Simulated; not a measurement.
# an ideal free-standing model of monolayer Te3: the defect Te vacancy (V_Te)

The numbers are results of PBE, PAW (plane waves to 420 eV), not measurements. A 3×3×1 supercell of 27 sites was used; the energies come from a 3×3×1 Γ-centred sampling of its zone. Site at the start: the Te(1,6-fold) site. These values are not converged in cell size to better than tenths of an eV.  Spin–orbit coupling is left out, which matters for these heavy elements. Each state is the lowest found from its start.

Formation energies E_f are those of the neutral cell. Chemical conditions: host crystal and elements as references (Δμ(Te) = 0.092 eV; only phases computed here count, gases as isolated molecules at 0 K). Δμ is counted from trigonal Te. The sheet is metastable, 0.092 eV per atom above trigonal Te, and E_f takes the sheet itself, not trigonal Te, as the reservoir for the removed atom.

In at least one state atoms left their starting sites on relaxation (a large move, or an atom on the emptied site), so the name describes the start.

```
charge         moment (μB)  point group  largest move off a lattice site (Å)  E_f, host crystal and elements as references (eV)  above the lowest spin state (eV)
------  ------------------  -----------  -----------------------------------  -------------------------------------------------  --------------------------------
0       not spin-polarised           Cs                                 3.10                                               0.29                              0.00
0                      0.0           Cs                                 3.10                                               0.29                              0.00
```

Point groups are those of the whole cell at tolerances of 0.03 and 0.1 Å ("near" where only the looser one holds); none is given for unsettled states.

Starting moments that weren't kept: charge 0 began with 2 μB and ended with 0.0.

All states together cost about 14 core-hours (a rough figure).
